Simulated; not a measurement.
AlB2-type AlB₂ was calculated with PBE-D4 (PAW).

Settings: plane-wave cutoff 520 eV, 24×24×18 k mesh (along the axes of the cell as run), Fermi–Dirac smearing 0.05 eV, scalar-relativistic PAW data made under PBE.

Properties against volume:

Shape and atoms are relaxed at each volume.

| V (Å³/atom) | P (GPa) | c (Å) | a (Å) |
|---|---|---|---|
| 7.979 | 8.41 | 3.179 | 2.949 |
| 8.145 | 4.00 | 3.209 | 2.965 |
| 8.311 | 0.00 | 3.239 | 2.981 |
| 8.478 | -3.64 | 3.269 | 2.997 |
| 8.644 | -6.93 | 3.298 | 3.013 |

Note: the bulk modulus comes from volumes at which shape and atoms were relaxed.
